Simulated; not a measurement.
## La2O3, element substitutions

Start from La2O3 (space group P-3m1, No. 164; a = 3.9065 Å, c = 6.0394 Å).

Each row replaces one element on all its sites; cell and atoms are relaxed.

Levels (PAW, earlier PAW set): PBEsol (420 eV, no SOC); r2SCAN (500 eV, scalar-relativistic without spin-orbit coupling); HSE06 (420 eV, spin-orbit coupling left out); PBEsol+SOC (600 eV, with spin-orbit coupling).

Band gaps by level, all at the geometries relaxed with PBEsol:

| case | PBEsol | r2SCAN | HSE06 | PBEsol+SOC |
|---|---|---|---|---|
| base | 3.77 eV | 4.23 eV | 5.30 eV | 3.76 eV |
| O → N | zero | zero | – | – |
| O → Se | 1.68 eV | 2.11 eV | 2.42 eV | 1.63 eV |
| O → S | 2.11 eV | 2.57 eV | 3.01 eV | 2.10 eV |

La2N3 was run spin-polarised and is ferromagnetic with PBEsol, at about 3 μB per cell, mostly on N; its zero gap belongs to that order, and antiferromagnetic orders in larger cells weren't tried. The other three were run without spin polarisation. Single points use the geometry relaxed with PBEsol. HSE06 was sampled on its mesh, a few special points and the semilocal edge points, so its gap is an upper bound. Differences between runs with and without spin-orbit coupling are approximate. No phonon test of stability was made. As relaxed here, La2N3, La2Se3 and La2S3 are hypothetical phases, not in the database extracts checked.
